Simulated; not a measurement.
Consider NbAs (space group I4_1md, No. 109; a = 3.4739 Å, c = 11.7493 Å; relaxed with 0.1 eV smearing). Axes: x, y, z lie along a, b, c of the conventional cell.

Method: plane-wave PAW DFT at the PBE level (unnamed code 420 eV), no spin-orbit coupling.

For the base:

```
Item                             Value
-----------------------------  -------
Shortest interatomic distance  2.631 Å
```

Now apply this change: a pure shear with ε_xz = ε_zx = 0.0177; the atoms relax in the strained cell.

Task: What happens to the stress?

Result: The stress (xx, yy, zz, yz, xz, xy; compression positive) comes out as (0.1, 0.0, 0.2, 0.0, -3.2, 0.0) GPa.

Task: What happens to the shortest interatomic distance?

Result: The shortest interatomic distance shrinks by 0.025 Å, from 2.631 Å to 2.606 Å.

Task: Estimate the effect on the largest internal atomic displacement.

Result: The largest internal atomic displacement comes out as 0.037 Å.

Task: Estimate the effect on the energy relative to the base.

Result: The energy goes up by 6.2 meV/atom.

Stability against distortions was not tested. All final runs are without spin polarisation.
